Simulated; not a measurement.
Base system: Sn (space group I4_1/amd, No. 141; a = 5.947 Å, c = 3.212 Å).

Method: PBE, PAW, 420 eV (no spin-orbit coupling).

One change was made to it. Results:

```tsv
quantity	base	after
c/a ratio	0.540	0.567
density	6.94 g/cm³	19.68 g/cm³
```

Name the change that was made.
(A) Sn → Ti
(B) Sn → Zn
(C) Sn → Ru
(D) Sn → Ir

D, Sn → Ir. For comparison, the density in the other runs: Sn → Ru gives 10.83 g/cm³; Sn → Ti gives 4.55 g/cm³; Sn → Zn gives 6.27 g/cm³.

Whether these cells are dynamically stable was not tested. As relaxed here, Ir, Ru, Ti and Zn are hypothetical phases, not in the database extracts checked. The final runs are not spin-polarised.
